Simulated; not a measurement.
The reference is BAs in the zinc blende structure (space group F-43m, No. 216).

```
CELL_PARAMETERS angstrom
      0.00000     2.40467     2.40467
      2.40467     0.00000     2.40467
      2.40467     2.40467     0.00000
ATOMIC_POSITIONS crystal
  As 0.75000 0.75000 0.75000
  B  0.00000 0.00000 0.00000
```

The other end (x = 1) is BN in the zinc blende structure (space group F-43m, No. 216): 5.95 Å³/atom, gap 4.46 eV.

Level of theory: PBE, PAW, cutoff 420 eV, no spin-orbit coupling.

For the base:

Valence-band top at Γ: 0.00, 0.00, 0.00 eV
Band gap: 1.21 eV

The change: N replaces 33.3 % of the As, ordered in a cell of 6 atoms (starting symmetry Imm2) and fully relaxed.

Tabulated Pauling electronegativity and covalent radius: As 2.18, 1.19 Å; N 3.04, 0.71 Å.

Starting cell:

```yaml
crystal:
  lattice:
    - [0.00000, -2.24098, -2.24098]
    - [-4.48196, 0.00000, 0.00000]
    - [2.24098, 4.48196, -2.24098]
  atoms:
    - { symbol: As, position: [0.50000, 0.25000, 0.00000] }
    - { symbol: As, position: [0.83333, 0.58333, 0.66667] }
    - { symbol: N, position: [0.16667, 0.91667, 0.33333] }
    - { symbol: B, position: [0.00000, 0.00000, 0.00000] }
    - { symbol: B, position: [0.33333, 0.33333, 0.66667] }
    - { symbol: B, position: [0.66667, 0.66667, 0.33333] }
```

Estimate the effect on the valence-band top at Γ, mean first-shell distances, gap character and band gap.

The valence-band top at Γ (three highest levels, from the VBM) becomes 0.00, -1.42, -1.85 eV (base: 0.00, 0.00, 0.00 eV); the mean first-shell distances amounts to As–B 2.061 Å (end compound 2.083 Å), N–B 1.689 Å (end compound 1.570 Å); the gap character (in this cell's own zone, which can be folded) comes out as indirect, Γ → G₀–X (33 % along); the band gap decreases by 1.05 eV to 0.16 eV.

Each cell is one ordered arrangement of few atoms, which overstates ordering effects compared with a random alloy. Whether these cells are dynamically stable was not tested. The zero or small gap of B3As2N can change with the level of theory. k-point labels follow each cell's own Brillouin zone.
